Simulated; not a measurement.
Input and output of a self-consistent single point for BaAlSiH (P3m1, 4 atoms in the cell) (unnamed code).

Method: PBEsol, default PAW files made with PBE (plane waves; the unnamed code).

The change in words: lattice scaled by 0.98. Reference geometry:
```yaml
crystal:
  lattice:
    - [4.31256, 0.00000, 0.00000]
    - [-2.15628, 3.73479, 0.00000]
    - [0.00000, 0.00000, 5.23624]
  atoms:
    - { symbol: Ba, position: [0.00000, 0.00000, 0.00999] }
    - { symbol: Al, position: [0.66667, 0.33333, 0.46525] }
    - { symbol: Si, position: [0.33333, 0.66667, 0.54231] }
    - { symbol: H, position: [0.66667, 0.33333, 0.13491] }
```

Reference input (self-consistent single point, DFT, PBEsol, plane waves, default PAW files made with PBE): basis.ecutwfc = 30.9 Ry; kpoints.mp_grid.grid = 7 7 5; hamiltonian.xc = pbesol; hamiltonian.pseudopotentials = {kind: paw} (the program's default PAW files); scf.occupations.method = fermi_dirac; scf.occupations.width = 0.0015 Ry. This run's input differs from it in these lines:

```diff
@@ -2,5 +2,5 @@
   lattice:
-    - [4.312559, 0.000000, 0.000000]
-    - [-2.156279, 3.734785, 0.000000]
-    - [0.000000, 0.000000, 5.236237]
+    - [4.226308, 0.000000, 0.000000]
+    - [-2.113153, 3.660089, 0.000000]
+    - [0.000000, 0.000000, 5.131512]
   atoms:
```

Log, with long lists cut:

```
SCF iter   1: F=—  HF=-7026.194714 eV  |F-HF|=—  |Δ(HF+E_count)|=         —  Δρ=4.66e-3  dr2=2.12e-2  ethr=1.77e-3  ⟨swp⟩=7.8  Hψ=3227  notcnv=0
all-band conjugate gradients solve this SCF's bands
preconditioner: auto → Resta (q_TF=auto, 2.131 Å⁻¹)
SCF iter   2: F=—  HF=-7026.189043 eV  |F-HF|=—  |Δ(HF+E_count)|=   5.67e-3  Δρ=2.27e-3  dr2=5.10e-3  ethr=1.18e-4  ⟨swp⟩=2.3  Hψ=842  notcnv=0
SCF iter   3: F=—  HF=-7026.187792 eV  |F-HF|=—  |Δ(HF+E_count)|=   1.25e-3  Δρ=2.90e-4  dr2=8.33e-5  ethr=2.83e-5  ⟨swp⟩=2.3  Hψ=708  notcnv=0
SCF iter   4: F=—  HF=-7026.187791 eV  |F-HF|=—  |Δ(HF+E_count)|=   9.87e-7  Δρ=8.74e-5  dr2=1.13e-5  ethr=4.63e-7  ⟨swp⟩=2.2  Hψ=617  notcnv=0
SCF iter   5: F=—  HF=-7026.187790 eV  |F-HF|=—  |Δ(HF+E_count)|=   7.78e-7  Δρ=1.79e-5  dr2=3.46e-7  ethr=6.26e-8  ⟨swp⟩=2.9  Hψ=653  notcnv=0
SCF iter   6: F=-7026.187790 eV  HF=-7026.187790 eV  |F-HF|=3.57e-9  |Δ(HF+E_count)|=   1.04e-7  Δρ=3.75e-6  dr2=1.11e-8  ethr=5.56e-10  ⟨swp⟩=5.7  Hψ=2127  notcnv=0
SCF 1 converged in 6 iterations: F = -7026.187790 eV  dr2 = 1.11e-8
Free energy (F): -7026.187790 eV
Internal energy: -7026.187790 eV  (E = F + TS)
E sigma→0 (E₀):  -7026.187790 eV
Fermi energy:    7.740822 eV
--- Forces (eV/Å), atoms counted from 1 ---
  atom   1  Ba    -0.00000000    -0.00000000    -0.16420305
  atom   2  Al     0.00000000     0.00000000     0.37077921
  atom   3  Si     0.00000000    -0.00000000     0.10599492
  atom   4  H     -0.00000000    -0.00000000    -0.31255350
--- Stress (GPa, compression-positive) ---
        2.716951      -0.000000      -0.000000
       -0.000000       2.716951      -0.000000
       -0.000000      -0.000000       1.062904
  P = ⅓ Tr σ = 2.1656 GPa (21.656 kbar)
  The stress holds the Pulay correction. Without it, at fixed plane waves, as pw.x and ABINIT print it: P = 2.1256 GPa
```

The run converged in 6 iterations. Against the reference run the free energy rises by 2.2 meV/atom, the pressure goes from -1.41 to 2.17 GPa, the largest force goes from 0.200 to 0.371 eV/Å and the gap on the mesh moves little (0.885 to 0.893 eV).

The starting cell comes from a database of computed structures (which also holds hypothetical and non-ambient phases and stackings), without a prior relaxation at this level. Its lattice was rescaled by up to half a per cent. One atom was moved a little off its site on purpose. For this run, on top of that: lattice scaled by 0.98. The unnamed code's pressure includes its estimate of the finite-basis (Pulay) stress. Another mesh or the band path of this cell gives a smaller gap, so this value is not converged in the mesh.

Keys are those of the unnamed code.
